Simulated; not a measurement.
Starting structure for the (320) surface of bcc Nb in its 1x1 cell, outermost plane spacing 0.46 Å in the ideal cut.

```yaml
crystal:
  lattice:
    - [3.31090, 0.00000, 0.00000]
    - [0.00000, 11.93761, 0.00000]
    - [0.00000, 0.00000, 26.50000]
  atoms:
    - { symbol: Nb, position: [0.50000, 0.19231, 0.30941] }
    - { symbol: Nb, position: [0.00000, 0.38462, 0.32674] }
    - { symbol: Nb, position: [0.50000, 0.57692, 0.34407] }
    - { symbol: Nb, position: [0.00000, 0.76923, 0.36139] }
    - { symbol: Nb, position: [0.50000, 0.96154, 0.37872] }
    - { symbol: Nb, position: [0.00000, 0.15385, 0.39604] }
    - { symbol: Nb, position: [0.50000, 0.34615, 0.41337] }
    - { symbol: Nb, position: [0.00000, 0.53846, 0.43070] }
    - { symbol: Nb, position: [0.50000, 0.73077, 0.44802] }
    - { symbol: Nb, position: [0.00000, 0.92308, 0.46535] }
    - { symbol: Nb, position: [0.50000, 0.11538, 0.48267] }
    - { symbol: Nb, position: [0.00000, 0.30769, 0.50000] }
    - { symbol: Nb, position: [0.50000, 0.50000, 0.51733] }
    - { symbol: Nb, position: [0.00000, 0.69231, 0.53465] }
    - { symbol: Nb, position: [0.50000, 0.88462, 0.55198] }
    - { symbol: Nb, position: [0.00000, 0.07692, 0.56930] }
    - { symbol: Nb, position: [0.50000, 0.26923, 0.58663] }
    - { symbol: Nb, position: [0.00000, 0.46154, 0.60396] }
    - { symbol: Nb, position: [0.50000, 0.65385, 0.62128] }
    - { symbol: Nb, position: [0.00000, 0.84615, 0.63861] }
    - { symbol: Nb, position: [0.50000, 0.03846, 0.65593] }
    - { symbol: Nb, position: [0.00000, 0.23077, 0.67326] }
    - { symbol: Nb, position: [0.50000, 0.42308, 0.69059] }
```

Calculation: PBE (plane waves to 420 eV, PAW).

Model: 23-atom slab, 10.1 Å thick at the start (thin: gaps and levels are the slab's own), 11x4x1 mesh, Fermi-Dirac 0.1 eV, dipole correction, all atoms relaxed; start symmetry kept, larger cells not searched; no spin, no spin-orbit, no U.

Task: Which atoms move most when this structure relaxes, how far, and what energy is gained?

Result: the energy falls by 0.73 eV. Moves over a fifth of the largest (Å, atoms counted from 1):

```json
[
 {"atom": "Nb1", "Δx": "0.00", "Δy": "0.12", "Δz": "0.28"},
 {"atom": "Nb23", "Δx": "0.00", "Δy": "-0.12", "Δz": "-0.28"},
 {"atom": "Nb5", "Δx": "0.00", "Δy": "-0.14", "Δz": "-0.05"},
 {"atom": "Nb19", "Δx": "0.00", "Δy": "0.14", "Δz": "0.05"},
 {"atom": "Nb2", "Δx": "0.00", "Δy": "0.00", "Δz": "0.13"},
 {"atom": "Nb3", "Δx": "0.00", "Δy": "-0.02", "Δz": "0.13"},
 {"atom": "Nb21", "Δx": "0.00", "Δy": "0.02", "Δz": "-0.13"},
 {"atom": "Nb22", "Δx": "0.00", "Δy": "0.00", "Δz": "-0.13"},
 {"atom": "Nb10", "Δx": "0.00", "Δy": "-0.04", "Δz": "-0.08"},
 {"atom": "Nb14", "Δx": "0.00", "Δy": "0.04", "Δz": "0.08"},
 {"atom": "Nb4", "Δx": "0.00", "Δy": "-0.07", "Δz": "0.03"},
 {"atom": "Nb8", "Δx": "0.00", "Δy": "0.03", "Δz": "0.06"},
 {"atom": "Nb11", "Δx": "0.00", "Δy": "-0.05", "Δz": "-0.04"},
 {"atom": "Nb13", "Δx": "0.00", "Δy": "0.05", "Δz": "0.04"},
 {"atom": "Nb16", "Δx": "0.00", "Δy": "-0.03", "Δz": "-0.06"},
 {"atom": "Nb20", "Δx": "0.00", "Δy": "0.07", "Δz": "-0.03"}
]
```

Path of the relaxation:

```tsv
step	E − E_final (eV)	largest force component (eV/Å)
1	0.730	1.564
2	0.135	0.343
3	0.057	0.248
4	0.005	0.098
5	0.002	0.100
6	0.000	0.026
7	0.000	0.003
```
